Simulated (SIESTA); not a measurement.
Checking a run of SIESTA on CrBiO4 (I4_1/amd, 12 atoms in the cell). The aim is a self-consistent single point with DFT, GGA PBEsol, numerical atomic orbitals TZP, PseudoDojo PBEsol standard norm-conserving potentials (rewritten from UPF to PSML).

Cell that was meant: a = 6.1432 Å, b = 6.1432 Å, c = 6.1432 Å, α = 106.04°, β = 106.04°, γ = 116.58°.

Part of the input:

```
XC.authors                   PBEsol
PAO.BasisSize                TZP
PAO.EnergyShift              0.01 Ry
MeshCutoff                   30 Ry
%block kgrid.MonkhorstPack
    3   0   0  0.0
    0   3   0  0.0
```

Output, abridged:

```
reinit: Reading from file input.fdf

reinit: System Name: CrBiO4
reinit: System Label: CrBiO4

NOTE on units for spin output:
   [... lines left out ...]
        3.695515    3.695515   -3.228885

outcell: Cell vector modules (Ang)   :    6.143237    6.143237    6.143237
outcell: Cell angles (23,13,12) (deg):    106.0368    106.0368    116.5827
outcell: Cell volume (Ang**3)        :    176.3853
new_DM -- step:     1
Initializing Density Matrix...

Attempting to read DM from file... Failed...
DM filled with atomic data (user-defined):

InitMesh: MESH = 18 x 18 x 18 = 5832
InitMesh: Mesh cutoff (required, used) =    30.000    32.784 Ry

stepf: Fermi-Dirac step function
        iscf     Eharris(eV)        E_KS(eV)     FreeEng(eV)     dDmax    Ef(eV) dHmax(eV)
   scf:    1   -12879.724632   -12907.287556   -12907.331694  2.130584 -6.307953 30.163447
     spin moment: {S} , |S| = {        0.0        0.0    1.33562 }     1.33562
   scf:    2   -12963.004967   -12940.047196   -12940.085466  0.840704 -6.506395 11.867668
     spin moment: {S} , |S| = {        0.0        0.0    0.72146 }     0.72146
   scf:    3   -12955.845932   -12951.986300   -12952.051695  0.249453 -6.234058  5.312370
   [... lines left out ...]
     spin moment: {S} , |S| = {        0.0        0.0    1.97168 }     1.97168
   scf:   31   -12954.196793   -12954.196797   -12954.276807  0.000035 -6.019497  0.000295
     spin moment: {S} , |S| = {        0.0        0.0    1.97142 }     1.97142
   scf:   32   -12954.196797   -12954.196797   -12954.276807  0.000015 -6.019521  0.000222
     spin moment: {S} , |S| = {        0.0        0.0    1.97136 }     1.97136
   scf:   33   -12954.196798   -12954.196797   -12954.276807  0.000004 -6.019519  0.000164
     spin moment: {S} , |S| = {        0.0        0.0    1.97136 }     1.97136
SCF Convergence by DM+H criterion
max |DM_out - DM_in|         :     0.0000042670
max |H_out - H_in|      (eV) :     0.0001637492
SCF cycle converged after 33 iterations

Using DM_out to compute the final energy and forces

siesta: E_KS(eV) =           -12954.1968

siesta: E_KS - E_eggbox =    -12954.1968

siesta: Atomic forces (eV/Ang):
     1    0.053425   -0.053425    0.000000
     2    0.060715   -0.060715    0.000000
     3    0.030186   -0.030186   -0.000000
     4   -0.044359    0.044359    0.000000
     5  -80.247388    0.523794  -22.309959
     6    0.654572  -24.120633   24.825111
     7   80.070750   -1.416301  -22.717532
     8   -0.726193   23.968644   25.067701
     9  -23.968644    0.726194  -25.067701
    10   -0.523794   80.247388   22.309959
   [... lines left out ...]
siesta: FreeEng =    -12954.276807
siesta: Cell volume =        176.385349 Ang**3
siesta:        2551.75875610       2416.74520579  kBar
   [... lines left out ...]
     6    -0.317771    6.317771    0.293435  O
     7    -0.160734    6.160734    0.247763  O
     8    -0.320748    6.320748    0.281665  O
     9    -0.320748    6.320748    0.281665  O
    10    -0.159275    6.159275    0.253570  O
    11    -0.317771    6.317771    0.293435  O
    12    -0.160734    6.160734    0.247763  O
 Total    -0.000000                1.971360
```

### Question
Is anything amiss in this input, and did it matter?

### Answer
The run is not sound. The fault is a real-space grid far too coarse for these potentials: MeshCutoff sets the grid for the density and potential, not the atomic-orbital basis. To fix it, restore the mesh cutoff that the potentials need and check convergence. The run converged in 33 iterations without an error; against the sound input the free energy goes down by 7.23 eV/atom, the pressure goes from -8.53 to 255.2 GPa, the largest force goes from 0.983 to 83.29 eV/Å and the size of the net moment hardly changes (0.17 to 0.16 μB/atom). That agreement is misleading: by Mulliken populations the moment sits on Cr with the sound input, but mostly on O here.

An input that runs soundly differs in these lines (not the only fix; some lines may just follow from the change or write a value another way):
```diff
-MeshCutoff                   30 Ry
+MeshCutoff                   400 Ry
```

With that input, the run converged in 20 iterations: free energy E − TS -12867.5460 eV; Fermi level (on the code's own zero) -4.01 eV; pressure -8.53 GPa; largest force (vector length) 0.983 eV/Å; size of the cell's spin moment 2.00 μB (DFT, GGA PBEsol, numerical atomic orbitals TZP, PseudoDojo PBEsol standard norm-conserving potentials (rewritten from UPF to PSML)).

On the sound input: the starting cell comes from a database of computed structures (which also holds hypothetical and non-ambient phases and stackings), without a prior relaxation at this level. The magnetic order is the one reached from the typed start; others were not searched systematically. Values carry the incompleteness of an atom-centred basis. With a pressure of about -9 GPa the cell is away from its equilibrium volume at this level. Without a gap this mesh is coarse (it stands for a supercell whose shortest vector is 18 Å).
